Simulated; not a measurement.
**The (110) surface of rock-salt SrO in its 1x1 cell (cut with top plane O + Sr, bottom plane O + Sr), outermost plane spacing 1.84 Å in the ideal cut**

Level of theory: r2SCAN, at the PBE geometry (plane waves to 500 eV, PAW).

Set-up: 14 atoms, O7Sr7, 11.0 Å thick at the start; mesh 7x5x1; 0.025 eV smearing; dipole correction on; single point; on the structure that PBE left under its start's symmetry; no spin, no spin-orbit, no U.

```json
{
 "surface energy (mean of both faces)": "1.33 J/m²",
 "ionisation potential (bulk valence edge below the top vacuum level)": "4.10 eV",
 "electron affinity (the ionisation potential less the bulk band gap)": "0.30 eV",
 "cost": "about 100 core-seconds (a rough figure)"
}
```
